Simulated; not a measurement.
A structure of rock-salt TiN (1 1 0) on polar orthorhombic HfO2 (1 1 0), 1 Al on Ti sites at each interface (film strained to the substrate, started from cuts of the bulks and a machine-learned relaxation; slabs Hf12O26 and N18Ti16Al2, which can lie off the formulas) off equilibrium:

```
CELL_PARAMETERS angstrom
      7.32944     0.00000    -0.04442
      0.00000     5.10122    -0.01346
     -0.14015    -0.06244    22.33821
ATOMIC_POSITIONS crystal
  Hf 0.84542 0.36369 0.07132
  Hf 0.58932 0.74262 0.17011
  Hf 0.07720 0.80332 0.15661
  Hf 0.31832 0.29146 0.09209
  O  0.37902 0.00422 0.15293
  O  0.80161 0.72125 0.02708
  O  0.57309 0.47461 0.10131
  O  0.45700 0.08941 0.02674
  O  0.86968 0.52951 0.15608
  O  0.79054 0.01457 0.16495
  O  0.06214 0.09494 0.09471
  O  0.11294 0.56155 0.06715
  Hf 0.34494 0.25499 0.24566
  Hf 0.04569 0.78617 0.33272
  Hf 0.54105 0.76818 0.33089
  Hf 0.84578 0.27049 0.23656
  O  0.88053 0.11204 0.31866
  O  0.29368 0.52055 0.17525
  O  0.00969 0.59132 0.25680
  O  0.10308 0.08004 0.22437
  O  0.32957 0.50180 0.31817
  O  0.28617 0.00772 0.33032
  O  0.55755 0.99237 0.25511
  O  0.60347 0.49558 0.24271
  Hf 0.81011 0.29571 0.41158
  Hf 0.56310 0.79833 0.49252
  Hf 0.02316 0.82013 0.48630
  Hf 0.30951 0.26315 0.40439
  O  0.34258 0.02970 0.47711
  O  0.78750 0.61897 0.35541
  O  0.49148 0.57047 0.42226
  O  0.58115 0.08538 0.38936
  O  0.81503 0.55934 0.48205
  O  0.78487 0.04447 0.49116
  O  0.04348 0.07049 0.41572
  O  0.10702 0.56704 0.41303
  O  0.47139 0.60921 0.56434
  O  0.12037 0.87947 0.56875
  N  0.46446 0.07737 0.63348
  N  0.79947 0.74479 0.63539
  N  0.13773 0.41288 0.63428
  N  0.13903 0.91070 0.69342
  N  0.46582 0.58335 0.69216
  N  0.80163 0.24799 0.69348
  N  0.13908 0.41724 0.76510
  N  0.47367 0.08171 0.76517
  N  0.80627 0.74957 0.76492
  N  0.80837 0.25368 0.83185
  N  0.13987 0.92271 0.83017
  N  0.47904 0.58183 0.83057
  N  0.81371 0.75486 0.90294
  N  0.14162 0.42560 0.90112
  N  0.48658 0.08420 0.90078
  N  0.48041 0.59715 0.95971
  N  0.81007 0.24010 0.97318
  N  0.14937 0.93065 0.95810
  Ti 0.30319 0.24596 0.69432
  Ti 0.63529 0.91655 0.69423
  Ti 0.96985 0.57791 0.69443
  Al 0.29966 0.74097 0.61988
  Ti 0.62071 0.42002 0.63183
  Ti 0.97904 0.07257 0.63339
  Ti 0.97484 0.58900 0.83211
  Ti 0.30822 0.25252 0.83007
  Ti 0.64537 0.91553 0.83224
  Ti 0.97075 0.08453 0.76472
  Ti 0.30642 0.74893 0.76333
  Ti 0.64043 0.41551 0.76453
  Al 0.63235 0.90158 0.98003
  Ti 0.99380 0.63324 0.96786
  Ti 0.32723 0.25268 0.95731
  Ti 0.65472 0.41890 0.90468
  Ti 0.96894 0.09944 0.90365
  Ti 0.31460 0.75316 0.89717
```

Calculation: PBE (plane waves to 420 eV, PAW). No spin–orbit coupling; the runs are not spin-polarised. Its k-point mesh 4×5×1, Fermi–Dirac width 0.05 eV.

Problem. What forces act on the atoms (eV/Å, in the order given), and what is the pressure?

Solution. 
```csv
atom,Fx,Fy,Fz
Hf1,-0.416,-0.440,-0.346
Hf2,-0.083,-0.202,-0.239
Hf3,-0.055,0.146,-0.381
Hf4,0.203,-0.078,0.088
O5,-0.089,0.069,0.144
O6,-0.035,0.492,0.143
O7,0.024,0.134,0.113
O8,0.118,0.045,0.064
O9,-0.085,0.051,0.268
O10,0.077,0.142,-0.001
O11,0.092,-0.194,0.018
O12,-0.025,-0.221,-0.504
Hf13,0.031,-0.155,-0.214
Hf14,-0.018,-0.060,-0.104
Hf15,0.018,-0.119,-0.016
Hf16,-0.001,0.025,-0.145
O17,-0.024,-0.036,0.121
O18,0.056,0.023,0.110
O19,-0.021,-0.087,-0.013
O20,-0.050,0.067,0.143
O21,0.004,0.087,0.110
O22,-0.055,0.043,0.045
O23,0.003,0.070,0.002
O24,0.058,-0.035,0.117
Hf25,-0.020,0.065,0.069
Hf26,-0.014,0.026,0.194
Hf27,-0.080,0.116,0.076
Hf28,0.169,-0.136,0.118
O29,-0.166,-0.035,-0.028
O30,0.037,0.008,-0.145
O31,-0.044,-0.181,-0.004
O32,-0.006,-0.006,-0.069
O33,-0.010,-0.229,0.306
O34,0.300,0.287,0.369
O35,0.007,0.136,0.038
O36,0.050,-0.060,0.153
O37,-0.085,-0.097,0.217
O38,-0.027,0.077,0.093
N39,0.275,0.194,0.246
N40,-0.018,0.031,-0.243
N41,-0.361,-0.186,0.247
N42,-0.062,0.107,0.156
N43,0.032,-0.004,0.213
N44,0.009,0.017,0.407
N45,-0.067,-0.093,-0.355
N46,0.043,0.048,-0.218
N47,-0.078,0.025,-0.176
N48,0.074,0.165,0.468
N49,0.117,-0.102,0.105
N50,-0.117,0.041,0.082
N51,0.008,0.206,-0.047
N52,0.228,0.193,-0.177
N53,-0.119,0.123,-0.129
N54,-0.209,-0.573,-0.029
N55,0.034,-0.019,-0.469
N56,0.172,0.199,0.332
Ti57,-0.034,0.007,-0.281
Ti58,0.076,0.308,-0.402
Ti59,0.047,-0.284,-0.264
Al60,-0.054,0.083,-0.212
Ti61,0.040,0.215,-0.092
Ti62,0.098,-0.302,-0.164
Ti63,0.364,-0.407,0.453
Ti64,-0.230,0.353,0.175
Ti65,-0.215,0.121,0.556
Ti66,-0.102,0.321,-0.371
Ti67,-0.011,-0.025,-0.267
Ti68,0.213,-0.329,-0.271
Al69,0.105,-0.013,0.291
Ti70,-0.049,0.339,-0.351
Ti71,-0.019,-0.395,-0.375
Ti72,-0.422,0.331,-0.171
Ti73,0.386,-0.252,0.140
Ti74,0.009,-0.182,0.286
```

Pressure: 0.62 GPa.
